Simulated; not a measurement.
Input:

End structure of H on the unreconstructed (0001) surface of Ti2AlC (top plane Al), one in a 1x1 cell, started at the site 'top Al':

```yaml
crystal:
  lattice:
    - [3.06600, 0.00000, 0.00000]
    - [-1.53300, 2.65523, 0.00000]
    - [0.00000, 0.00000, 33.00000]
  atoms:
    - { symbol: Al, position: [0.33333, 0.66667, 0.29310] }
    - { symbol: Ti, position: [0.66667, 0.33333, 0.36087] }
    - { symbol: C, position: [0.00000, 0.00000, 0.39608] }
    - { symbol: Ti, position: [0.33333, 0.66667, 0.43058] }
    - { symbol: Al, position: [0.66667, 0.33333, 0.50007] }
    - { symbol: Ti, position: [0.33333, 0.66667, 0.56935] }
    - { symbol: C, position: [0.00000, 0.00000, 0.60418] }
    - { symbol: Ti, position: [0.66667, 0.33333, 0.63860] }
    - { symbol: Al, position: [0.33333, 0.66667, 0.70668] }
    - { symbol: H, position: [0.33333, 0.66667, 0.75488] }
```

Set-up: 10 atoms, 13.7 Å thick at the start under the adsorbate; mesh 10x10x1; 0.1 eV smearing; dipole correction on; 4 atoms held, the rest relaxed; start symmetry kept, larger cells not searched; no spin, no spin-orbit, no U, no dispersion correction.

More negative is more strongly bound.

### Question
Give the change of the work function on the H-covered side, against the clean slab, at the level PBE.

### Answer
2.11 eV

### Question
Estimate the adsorption energy against ½ H2(g) that PBE returns for this input.

### Answer
-0.002 eV
